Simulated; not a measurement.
Defect migration in fcc Al: Ge-vacancy pair (Ge on one host Al site, one Al site vacant), neutral cell. Method: PBE, PAW (plane waves to 420 eV).

Cell of 32 host sites held at the relaxed PBE lattice; a 4×4×4 k-point mesh shifted by half a step; Fermi-Dirac width 0.10 eV, spin-restricted; finite-size errors left in. Static, classical nuclei. Forms of the defect that were not tried may lie lower. The order of the sites in energy changes with the mesh.

Barriers: single points on a 6×6×6 k-point mesh shifted by half a step at the bands' geometries.

Relaxed starting cell (atoms counted from 1):

```xyz
31
Lattice="8.0839 0.0000 0.0000 0.0000 8.0839 0.0000 0.0000 0.0000 8.0839" Properties=species:S:1:pos:R:3 pbc="T T T"
Ge    -0.0099     0.0923     0.1060
Al    -0.0095     0.0275     4.0494
Al    -0.0100     4.0357     0.0411
Al    -0.0096     4.0259     4.0394
Al     4.0323     0.0033     0.0171
Al     4.0320     0.0035     4.0782
Al     4.0321     4.0644     0.0170
Al     4.0319     4.0468     4.0607
Al    -0.0098     2.0425     6.0709
Al    -0.0098     6.0571     2.0560
Al    -0.0102     6.0718     6.0856
Al     4.0323     2.0262     2.0400
Al     4.0317     2.0319     6.0765
Al     4.0319     6.0627     2.0457
Al     4.0318     6.0729     6.0866
Al     2.0051     0.0245     2.0601
Al     2.0208     0.0056     6.0827
Al     1.9828     4.0212     2.0400
Al     2.0212     4.0579     6.0793
Al     6.0603     0.0245     2.0600
Al     6.0437     0.0056     6.0824
Al     6.0815     4.0206     2.0405
Al     6.0427     4.0578     6.0785
Al     2.0045     2.0459     0.0383
Al     1.9829     2.0267     4.0348
Al     2.0201     6.0691     0.0193
Al     2.0213     6.0653     4.0717
Al     6.0596     2.0464     0.0379
Al     6.0816     2.0264     4.0349
Al     6.0431     6.0685     0.0194
Al     6.0427     6.0653     4.0713
```

End state 1 differs by these moves (Å; atoms that move under 0.08 Å are left out):

| atom | element | Δx | Δy | Δz |
|---|---|---|---|---|
| 1 | Ge | 0.00 | 1.85 | 1.85 |

### Question
What forward and backward barriers to end state 1 does PBE, PAW give?

### Answer
forward 0.36 eV, backward 0.36 eV; at the saddle point atom 1 has neighbours 4 Al at 2.61, 2 Al at 3.14, 2 Al at 3.16 Å. The program found a first-order saddle point.

End state 2 differs by these moves (Å; atoms that move under 0.08 Å are left out):

```
atom  element    Δx     Δy     Δz
----  -------  ----  -----  -----
1          Ge  0.00  -0.08  -0.08
4          Al  0.00  -1.94  -1.94
```

### Question
What forward and backward barriers to end state 2 does PBE, PAW give?

### Answer
forward 0.62 eV, backward 0.48 eV; at the saddle point atom 4 has neighbours 4 Al at 2.62, 2 Al at 3.09, 2 Al at 3.13 Å. The program found a first-order saddle point.

End state 3 differs by these moves (Å; atoms that move under 0.08 Å are left out):

```tsv
atom	element	Δx	Δy	Δz
1	Ge	0.00	-0.08	-0.09
3	Al	0.00	-1.97	1.98
```

### Question
What is the computed forward and backward barriers to end state 3 (PBE, PAW)?

### Answer
forward 0.64 eV, backward 0.51 eV; at the saddle point atom 3 has neighbours 2 Al at 2.62, 2 Al at 2.64, 2 Al at 3.08, Al at 3.17; Ge at 3.10 Å. The program found a first-order saddle point.

End state 4 differs by these moves (Å; atoms that move under 0.08 Å are left out):

| atom | element | Δx | Δy | Δz |
|---|---|---|---|---|
| 1 | Ge | 0.02 | -0.08 | -0.10 |
| 22 | Al | 1.96 | -1.94 | 0.01 |

### Question
What is the computed forward and backward barriers to end state 4 (PBE, PAW)?

### Answer
forward 0.60 eV, backward 0.47 eV; at the saddle point atom 22 has neighbours 4 Al at 2.63, 2 Al at 3.09, Al at 3.13, Al at 3.15 Å. The program found a first-order saddle point.
